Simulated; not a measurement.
Base system: Ga$_{2}$O$_{3}$ in the corundum structure (space group R-3c, No. 167; a = 5.000 Å, c = 13.449 Å (hexagonal axes)). Axes: x lies along a and z along c of the hexagonal cell.

Structures relaxed with PBEsol, no spin-orbit coupling.

Base:

Simulated powder pattern, Cu Kα1, λ = 1.54056 Å (kinematic, ideal powder, no thermal factors, no anomalous dispersion; the 14 strongest lines at most, above 2 %, up to 2θ = 90°):

| 2θ (°) | I/Imax (%) | hkl |
|---|---|---|
| 24.43 | 26 | (012) |
| 33.72 | 100 | (104) |
| 35.89 | 83 | (110) |
| 41.31 | 12 | (113) |
| 50.07 | 40 | (024) |
| 54.97 | 44 | (116) |
| 58.88 | 9.7 | (018) |
| 63.12 | 36 | (214) |
| 64.50 | 31 | (300) |
| 73.70 | 13 | (1 0 10) |
| 76.08 | 9.7 | (220) |
| 84.79 | 7.3 | (0 2 10) |
| 85.85 | 12 | (134) |
| 89.75 | 9.5 | (226) |

Now apply this change: uniaxial stress, 0.5 GPa tension along x; all other stress components relax to zero.

After the change:

Simulated powder pattern, Cu Kα1, λ = 1.54056 Å (kinematic, ideal powder, no thermal factors, no anomalous dispersion; the 14 strongest lines at most, above 2 %, up to 2θ = 90°):

```
2θ (°)  d (Å)  I/Imax (%)       hkl
------  -----  ----------  --------
24.41   3.644          17  (1 0 -2)
33.72   2.656         100  (0 1 -4)
35.82   2.505          28  (2 -1 0)
35.89   2.500          55     (110)
50.02   1.822          27  (2 0 -4)
50.11   1.819          13     (024)
54.94   1.670          14  (2 -1 6)
54.98   1.669          14  (1 1 -6)
55.00   1.668          14     (116)
63.04   1.473          12  (3 -1 4)
63.12   1.472          12     (214)
63.14   1.471          12  (1 2 -4)
64.42   1.445          21     (300)
73.73   1.284          13  (1 0 10)
```

The indices refer to the base's conventional cell; one index is shown for lines that coincide. The space group is now C2/c (No. 15).

Load acts through the strain it causes; cell and atoms are relaxed under it. Beyond what the load breaks, stability against distortions was not tested.
